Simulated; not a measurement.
(Sn)3/(CdTe)1 zinc blende (110) superlattice on InSb (the substrate's cell is 0.3 % off cubic on its mesh, so the two in-plane strains differ)

A (110) superlattice of 3 layers of Sn and 1 of CdTe (both in the zinc blende type), in-plane lattice that of InSb; the cell holds Sn6Cd1Te1; the substrate's cell, relaxed on its own mesh, departs from cubic by 0.3 %.

Level of theory: PBE (plane waves to 420 eV, PAW). Scalar-relativistic, without spin–orbit coupling; with elements this heavy it can move edges by tenths of an eV. Its k-point mesh 7×5×4, Fermi–Dirac width 0.01 eV.

The period is 9.53 Å and the in-plane lattice vector is 4.696 Å. The strain of bulk Sn held on this lattice, in plane and along the normal comes out as -0.25 and -0.50 %, then +0.45 % and the strain of bulk CdTe held on this lattice, in plane and along the normal comes out as +0.37 and +0.11 %, then -0.18 %. The PBE gap of the superlattice over the mesh and listed points off it is closed, bands overlapping by 0.4 eV.

```
CdSn6Te
1.0
    4.69647     0.00000     0.00000
    0.00000     6.62475     0.00000
    0.00000     0.00000     9.52503
Sn Cd Te
6 1 1
Direct
  0.00000   0.00796   0.01432
  0.50000   0.25689   0.98996
  0.50000   0.47190   0.25048
  0.00000   0.72547   0.25048
  0.00000   0.00796   0.48664
  0.50000   0.25689   0.51099
  0.50000   0.50384   0.75048
  0.00000   0.76909   0.75048
```
